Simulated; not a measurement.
A 108-atom cell of Al vacancy + F interstitial in fcc Al, charge 0, off equilibrium (a step of a relaxation). All values below come from PBE, PAW (plane waves to 420 eV). 4×4×4 shifted k-points, no spin polarisation. The relaxation began from host sites. No random moves were made, so the site's symmetry is held. Other starts of this defect can end lower.

```
108
Lattice="12.126 0.000 0.000 0.000 12.126 0.000 0.000 0.000 12.126" Properties=species:S:1:pos:R:3 pbc="T T T"
Al    -0.013     2.031     2.031
Al     1.963     0.000     2.050
Al     1.963     2.050     0.000
Al    -0.006     0.000     4.040
Al    -0.002     2.022     6.063
Al     2.017     0.000     6.063
Al     2.020     2.028     4.051
Al    -0.006     0.000     8.085
Al    -0.013     2.031    10.095
Al     1.963     0.000    10.076
Al     2.020     2.028     8.075
Al    -0.006     4.040     0.000
Al    -0.002     6.063     2.022
Al     2.020     4.051     2.028
Al     2.017     6.063     0.000
Al     0.002     4.036     4.036
Al     0.000     6.063     6.063
Al     2.019     4.038     6.063
Al     2.019     6.063     4.038
Al     0.002     4.036     8.090
Al    -0.002     6.063    10.104
Al     2.020     4.051    10.098
Al     2.019     6.063     8.088
Al    -0.006     8.085     0.000
Al    -0.013    10.095     2.031
Al     2.020     8.075     2.028
Al     1.963    10.076     0.000
Al     0.002     8.090     4.036
Al    -0.002    10.104     6.063
Al     2.019     8.088     6.063
Al     2.020    10.098     4.051
Al     0.002     8.090     8.090
Al    -0.013    10.095    10.095
Al     2.020     8.075    10.098
Al     2.020    10.098     8.075
Al     4.143     0.000     0.000
Al     4.003     1.989     1.989
Al     6.085     0.000     2.024
Al     6.085     2.024     0.000
Al     4.032     0.000     4.040
Al     4.042     2.016     6.063
Al     6.065     0.000     6.063
Al     6.062     2.016     4.032
Al     4.032     0.000     8.086
Al     4.003     1.989    10.136
Al     6.085     0.000    10.102
Al     6.062     2.016     8.094
Al     4.032     4.040     0.000
Al     4.042     6.063     2.016
Al     6.062     4.032     2.016
Al     6.065     6.063     0.000
Al     4.044     4.037     4.037
Al     4.039     6.063     6.063
Al     6.061     4.037     6.063
Al     6.061     6.063     4.037
Al     4.044     4.037     8.089
Al     4.042     6.063    10.110
Al     6.062     4.032    10.110
Al     6.061     6.063     8.089
Al     4.032     8.086     0.000
Al     4.003    10.136     1.989
Al     6.062     8.094     2.016
Al     6.085    10.102     0.000
Al     4.044     8.089     4.037
Al     4.042    10.110     6.063
Al     6.061     8.089     6.063
Al     6.062    10.110     4.032
Al     4.044     8.089     8.089
Al     4.003    10.136    10.136
Al     6.062     8.094    10.110
Al     6.062    10.110     8.094
Al     8.120     0.000     0.000
Al     8.103     2.015     2.015
Al    10.166     0.000     1.982
Al    10.166     1.982     0.000
Al     8.100     0.000     4.026
Al     8.083     2.015     6.063
Al    10.106     0.000     6.063
Al    10.109     2.017     4.040
Al     8.100     0.000     8.100
Al     8.103     2.015    10.111
Al    10.166     0.000    10.144
Al    10.109     2.017     8.086
Al     8.100     4.026     0.000
Al     8.083     6.063     2.015
Al    10.109     4.040     2.017
Al    10.106     6.063     0.000
Al     8.086     4.040     4.040
Al     8.089     6.063     6.063
Al    10.108     4.038     6.063
Al    10.108     6.063     4.038
Al     8.086     4.040     8.086
Al     8.083     6.063    10.111
Al    10.109     4.040    10.109
Al    10.108     6.063     8.088
Al     8.100     8.100     0.000
Al     8.103    10.111     2.015
Al    10.109     8.086     2.017
Al    10.166    10.144     0.000
Al     8.086     8.086     4.040
Al     8.083    10.111     6.063
Al    10.108     8.088     6.063
Al    10.109    10.109     4.040
Al     8.086     8.086     8.086
Al     8.103    10.111    10.111
Al    10.109     8.086    10.109
Al    10.109    10.109     8.086
F      1.372     0.000     0.000
```

Which atoms (counted from 1) feel the largest forces, and how much energy is released by the end of this relaxation?


```csv
atom,Fx,Fy,Fz,size (eV/Å)
F108,-0.83,0.00,0.00,0.83
Al2,0.22,0.00,0.34,0.40
Al10,0.22,0.00,-0.34,0.40
Al3,0.22,0.34,0.00,0.40
Al27,0.22,-0.34,0.00,0.40
Al36,0.16,0.00,0.00,0.16
```
Relaxation lowers the energy by 0.17 eV.
